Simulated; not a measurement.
**ZrSiO₄ (I4₁/amd, No. 141)**

All values below come from PBE (plane waves, PAW).

Settings: plane-wave cutoff 520 eV, 8×8×8 k mesh, perturbation theory, scalar-relativistic PAW data made under PBE.

Cell (relaxed at this level):

ZrO$_{4}$Si is modelled in the tetragonal space group I4₁/amd, origin choice 1 (No. 141), Pearson symbol tI24. Lattice parameters: a = 6.6778 Å, b = 6.6778 Å, c = 6.0237 Å, α = 90.00°, β = 90.00°, γ = 90.00°. Zr on 4a sees 4 O at 2.153 Å and 4 O at 2.283 Å. Si on 4b is coordinated by 4 O at 1.639 Å (tetrahedral). O on 16h sees 1 Si at 1.639 Å and 1 Zr at 2.153 Å and 1 Zr at 2.283 Å. (Neighbours: up to the widest gap in distance over summed covalent radii, below 1.35, at either atom; cation-cation and far metal-metal contacts left out.)
(The calculation used a cell of 12 atoms; values per cell refer to that cell.)

For ZrSiO₄ (I4₁/amd, No. 141), the high-frequency dielectric constant (mean over three axes) is 4.17. The static dielectric constant (mean over three axes) comes out as 13.6.
